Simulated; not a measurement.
zinc blende GaP, (110) cell, strained to BeTe (held in plane at the lattice of BeTe): strain +2.87 and +2.85 % in plane, -1.22 % along the normal after relaxing.

```xyz
4
Lattice="4.0051 0.0000 0.0000 0.0000 5.6632 0.0000 0.0000 0.0000 3.8460" Properties=species:S:1:pos:R:3 pbc="T T T"
Ga     0.0000     0.0123     0.0000
P      2.0026     1.4035     0.0000
Ga     2.0026     2.8439     1.9230
P      0.0000     4.2351     1.9230
```

Values marked by level come from PBE (plane waves to 420 eV, PAW); r2SCAN (plane waves to 500 eV, PAW); HSE06 (plane waves to 420 eV, PAW). Geometries and values that name no level are of the first. No spin–orbit coupling; PBE gaps are too small against experiment. Its k-point mesh 8×6×8, Fermi–Dirac width 0.01 eV. HSE06 ran on meshes of its own (5×4×5); its edges and gaps are taken over the mesh and over extra points off it, mostly where PBE has its edges.

All levels ran on one geometry.

```tsv
level	mesh	gap (eV)	valence edge over the mean potential (eV)	conduction edge (eV)
PBE	8×6×8	1.00	3.15	4.16
r2SCAN	8×6×8	1.42	2.97	4.39
HSE06	5×4×5	[?]	[?]	[?]
```

What belongs in the gaps?


- HSE06, gap (eV): 1.89
- HSE06, valence edge over the mean potential (eV): 2.73
- HSE06, conduction edge (eV): 4.62
